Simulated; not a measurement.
CsPbCl3, pressure series

Take CsPbCl3 in the cubic perovskite structure (space group Pm-3m, No. 221; a = 5.521 Å) as the base.

Cell and atoms are relaxed at each pressure.

Calculations: plane-wave PAW DFT at the LDA level (unnamed code 420 eV), scalar-relativistic without spin-orbit coupling.

| pressure (GPa) | volume per atom (Å³/atom) |
|---|---|
| -1 | 34.919 |
| 0 | 33.655 |
| 0.3 | ? |
| 0.7 | 32.906 |
| 1.5 | 32.151 |
| 3 | 30.959 |
| 5 | 29.671 |
| 7.5 | 28.380 |
| 10 | 27.320 |

Problem. Fit the third-order Birch–Murnaghan form P(V) = (3B₀/2)[(V₀/V)^(7/3) − (V₀/V)^(5/3)]·[1 + (3/4)(B₀′ − 4)((V₀/V)^(2/3) − 1)] (squares taken in P) to the rows shown and predict the withheld row.

Solution. Least squares on the printed values gives V₀ = 33.655 Å³/atom, B₀ = 29.7 GPa, B₀′ = 4.6; this predicts 33.324 Å³/atom, and the run gives 33.322 Å³/atom, 0.002 lower.

Load acts through the strain it causes; cell and atoms are relaxed under it. Whether these cells are dynamically stable was not tested. Competing high-pressure phases were not computed. Many cubic perovskites are stable only at high temperature; tilts and polar distortions were not tested. This is not the structure that CsPbCl3 has at room temperature and ambient pressure.
